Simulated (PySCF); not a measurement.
PySCF 2.14.0, CCSD (frozen core)/cc-pvdz: Ge(Me)2(SH)2 ([CH3][Ge]([CH3])([SH])[SH]), 13 atoms. The geometry is a generated start, not checked to be a minimum at this level.

```yaml
task: ccsd
basis: cc-pvdz
two_electron_scheme: exact four-centre integrals
frozen_core: true
mf.init_guess: minao (default)
mf.DIIS: CDIIS (default)
mf.diis_space: 8 (default)
mf.conv_tol: 1e-09 (default)
basis functions (reference run): 131
```

On 4 threads, 1 BLAS thread. Build: conda-forge: OpenMP (GNU), OpenBLAS with its own threads, libcint, Libxc. Single runs; times are not shown.

Values of mol.max_memory tried: 8000 MB, 4000 MB, 2000 MB, 1000 MB, 500 MB, 300 MB, 200 MB.

Task: How low can the memory setting go, and what changes on the way?

Result: It runs down to 200 MB, the lowest tried, with the same result. At 8000 MB: SCF integrals in memory, transformation in memory. From 1000 MB down: SCF integrals in memory, transformation through a file. From 300 MB down: direct SCF, transformation through a file.

| mol.max_memory | path | peak memory |
|---|---|---|
| 8000 MB | SCF integrals in memory, transformation in memory | 1.2 GiB |
| 4000 MB | SCF integrals in memory, transformation in memory | 1.1 GiB |
| 2000 MB | SCF integrals in memory, transformation in memory | 1.1 GiB |
| 1000 MB | SCF integrals in memory, transformation through a file | 1.7 GiB |
| 500 MB | SCF integrals in memory, transformation through a file | 1.7 GiB |
| 300 MB | direct SCF, transformation through a file | 1.4 GiB |
| 200 MB | direct SCF, transformation through a file | 1.4 GiB |

Peak memory is the kernel's count for the largest process, libraries included and scratch files not. The peak passes the setting at 1000 MB, 500 MB, 300 MB, 200 MB: it is no hard cap.
